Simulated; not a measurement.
Starting structure for the (110) surface of silicon, Ge on the surface atoms and those under them, H on every dangling bond (bottom of the slab: built like the top, H on every dangling bond, free).

```xyz
20
Lattice="3.8679 0.0000 0.0000 0.0000 5.4700 0.0000 0.0000 0.0000 32.5000" Properties=species:S:1:pos:R:3 pbc="T T T"
Si     0.0000     0.0000     9.4445
Si     1.9339     4.1025     9.4445
Si     1.9339     2.7350    11.3784
Si     0.0000     1.3675    11.3784
Si     0.0000     0.0000    13.3124
Si     1.9339     4.1025    13.3124
Si     1.9339     2.7350    15.2463
Si     0.0000     1.3675    15.2463
Si     0.0000     0.0000    17.1802
Si     1.9339     4.1025    17.1802
Si     1.9339     2.7350    19.1142
Si     0.0000     1.3675    19.1142
Ge     0.0000     0.0000    21.0481
Ge     1.9339     4.1025    21.0481
Ge     1.9339     2.7350    22.9821
Ge     0.0000     1.3675    22.9821
H      0.0000     0.8545     8.2360
H      1.9339     3.2480     8.2360
H      1.9339     3.6414    24.2640
H      0.0000     0.4611    24.2640
```

Level of theory: PBE (plane waves to 420 eV, PAW).

Slab: 20 atoms, 16.0 Å thick at the start with caps and adatoms; k 7x5x1, smearing 0.025 eV, dipole-corrected; 4 atoms held, the rest relaxed; symmetry of the start imposed; no spin, no spin-orbit, no U. Held atoms (counted from 1): 7, 8, 9, 10.

Question: Which atoms move most when this structure relaxes, how far, and what energy is gained?

Answer: the energy falls by 0.18 eV. It is one candidate, not shown to be the stable structure of the face. Moves over a fifth of the largest (Å, atoms counted from 1):

```json
[
 {"atom": "Ge15", "Δx": "0.00", "Δy": "0.03", "Δz": "0.21"},
 {"atom": "Ge16", "Δx": "0.00", "Δy": "-0.03", "Δz": "0.21"},
 {"atom": "H19", "Δx": "0.00", "Δy": "0.10", "Δz": "0.13"},
 {"atom": "H20", "Δx": "0.00", "Δy": "-0.10", "Δz": "0.13"},
 {"atom": "Ge13", "Δx": "0.00", "Δy": "0.05", "Δz": "0.06"},
 {"atom": "Ge14", "Δx": "0.00", "Δy": "-0.05", "Δz": "0.06"}
]
```

Path of the relaxation:

```json
[
 {"step": "1", "E − E_final (eV)": "0.182", "largest force component (eV/Å)": "0.911"},
 {"step": "2", "E − E_final (eV)": "0.009", "largest force component (eV/Å)": "0.121"},
 {"step": "3", "E − E_final (eV)": "0.000", "largest force component (eV/Å)": "0.027"},
 {"step": "4", "E − E_final (eV)": "0.000", "largest force component (eV/Å)": "0.006"}
]
```
